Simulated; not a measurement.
## One structure in several materials: (110) film, 6 layers, bare

All values below come from PBE (plane waves to 420 eV, PAW).

Model cells with vacuum, each cut from its own PBE crystal and relaxed in the symmetry of the start; in-plane lattice held, smallest surface cell. Spin was allowed only where a name says so.

Spin-orbit coupling is left out.

| material | gap (eV) |
|---|---|
| BN (zinc blende) | 2.45 |
| AlN (zinc blende, the less common polytype) | 2.58 |
| InAs (zinc blende) | … |
| SiC (zinc blende, 3C) | … |

Question: Some entries are withheld; supply them.

Answer: 
- InAs (zinc blende), gap (eV): 0.49
- SiC (zinc blende, 3C), gap (eV): 0.46
